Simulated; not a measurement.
The reference is GaCuSe₂ in the chalcopyrite structure (space group I-42d, No. 122; a = 5.672 Å, c = 11.263 Å).

(Cell as relaxed with PBE.)

Levels (PAW): PBE (420 eV, spin-orbit coupling left out); r2SCAN (500 eV, scalar-relativistic without spin-orbit coupling).

Each level relaxes its own structure.

| base | PBE | r2SCAN |
|---|---|---|
| volume per atom | 22.64 Å³ | 21.82 Å³ |
| lattice parameter a | 5.672 Å | 5.608 Å |
| band gap | zero | 0.57 eV |

It is then changed as follows: Cd takes the place of Cu on all its sites, then cell and atoms are relaxed.

```csv
quantity,PBE,r2SCAN
c/a ratio,2.084,___
shortest interatomic distance,2.627 Å,___
band gap,zero,___
```

Predict the r2SCAN column.


- c/a ratio, r2SCAN: 2.126
- shortest interatomic distance, r2SCAN: 2.592 Å
- band gap, r2SCAN: zero

PBE's c/a ratio lies 0.042 below r2SCAN's; PBE's shortest interatomic distance lies 0.035 Å above r2SCAN's (1.3 %); the two agree on the band gap. Neither level is exact; r2SCAN is the comparison here, not a measurement.

Whether these cells are dynamically stable was not tested. As relaxed here, CdGaSe2 is a hypothetical phase, not in the database extracts checked. All final runs are without spin polarisation. A zero or small gap of GaCuSe2 can be the functional's error rather than a property of the material.
